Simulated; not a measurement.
The structure below was relaxed with PBEsol, PAW, 420 eV (no SOC), earlier PAW set.

```yaml
crystal:
  lattice:
    - [5.97023, 0.00000, 0.00000]
    - [0.00000, 3.23846, 0.00000]
    - [0.00000, 0.00000, 6.57162]
  atoms:
    - { symbol: W, position: [0.50646, 0.25000, 0.67190] }
    - { symbol: W, position: [0.00646, 0.25000, 0.82810] }
    - { symbol: W, position: [0.49354, 0.75000, 0.32810] }
    - { symbol: W, position: [0.99354, 0.75000, 0.17190] }
    - { symbol: Ge, position: [0.66878, 0.25000, 0.06204] }
    - { symbol: Ge, position: [0.16878, 0.25000, 0.43796] }
    - { symbol: Ge, position: [0.33122, 0.75000, 0.93796] }
    - { symbol: Ge, position: [0.83122, 0.75000, 0.56204] }
```

**Question.** Find the space group and the Wyckoff positions.

**Answer.** Space group Pnma (No. 62); a = 5.970 Å, b = 3.238 Å, c = 6.572 Å, α = β = γ = 90.00°

| atom | site | symmetry | x | y | z |
|---|---|---|---|---|---|
| W | 4c | .m. | 0.0065 | 0.2500 | 0.8281 |
| Ge | 4c | .m. | 0.1688 | 0.2500 | 0.4380 |

**Question.** Describe the coordination.

**Answer.** The crystal has 8 atoms in its conventional cell. Cell: a = 5.9702 Å, b = 3.2385 Å, c = 6.5716 Å, α = β = γ = 90.00°. W is surrounded by 6 Ge at 2.535–2.741 Å and 2 W at 2.781 Å and 4 W at 3.157–3.238 Å. Ge is coordinated by 6 W at 2.535–2.741 Å and 2 Ge at 2.711 Å. (Neighbours: up to the widest gap in distance over summed covalent radii, below 1.35, at either atom; cation-cation and far metal-metal contacts left out.)

Stability against distortions was not tested. All final runs are without spin polarisation. The cell was made from PtGe by this change: Pt → W; the result is a hypothetical phase, not in the database extracts checked. WGe changed shape or symmetry markedly on relaxing and may have left the parent's structure type.
